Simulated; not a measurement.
Related cells compared by their size of the site moment on Cr.

Cell A: Cr (bcc, Im-3m), 2 atoms in the cell; spin state with PBE: moments up on 1 and down on 1 atoms, net moment 0.0 μB a cell, k-point mesh 20×20×20 on the run's own vectors.
```
CELL_PARAMETERS angstrom
      2.86391     0.00000     0.00000
      0.00000     2.86391     0.00000
      0.00000     0.00000     2.86391
ATOMIC_POSITIONS crystal
  Cr 0.00000 0.00000 0.00000
  Cr 0.50000 0.50000 0.50000
```
Directions of the spins with PBE, in the order of the atoms (0 for none): + -.

Cell B: Cr (diamond, Fd-3m), 2 atoms in the cell; this is a structure built by hand that this text hasn't matched to a measured one; spin state with PBE: moments up on 1 and down on 1 atoms, net moment 0.0 μB a cell, k-point mesh 20×20×20 on the run's own vectors.
```xyz
2
Lattice="0.0000 2.5498 2.5498 2.5498 0.0000 2.5498 2.5498 2.5498 0.0000" Properties=species:S:1:pos:R:3 pbc="T T T"
Cr     0.0000     0.0000     0.0000
Cr     1.2749     1.2749     1.2749
```
Directions of the spins with PBE, in the order of the atoms (0 for none): - +.

All numbers come from an electronic-structure code, plane waves with PAW, the program's default PAW set, cutoff 420 eV, 500 eV for r2SCAN. Cell A is at rest with PBE in the spin state shown. The lattice of B was relaxed with PBE without moments, and its antiferromagnetic state, lower in energy, was found only afterwards at that fixed lattice, so B is strained in the state shown and its moments belong to that volume. r2SCAN values are single points on these structures. Neutral cells; Fermi-Dirac smearing of at most 0.10 eV in the solids, energies taken to zero width. The lattices are those relaxed with PBE, so at other levels the solids can be strained, which adds to the spread. No search over spin orders was made beyond those shown. A dispersion term ran beside these levels; it doesn't touch the electrons. Spin density integrated in a sphere around each atom; mean over the atoms, with the range where they differ.

Values (μB):

```csv
cell,PBE,r2SCAN
A,0.95,2.05
B,2.02,2.68
```

With PBE the value of B exceeds that of A by 1.07 μB. With r2SCAN the value of B exceeds that of A by 0.63 μB.
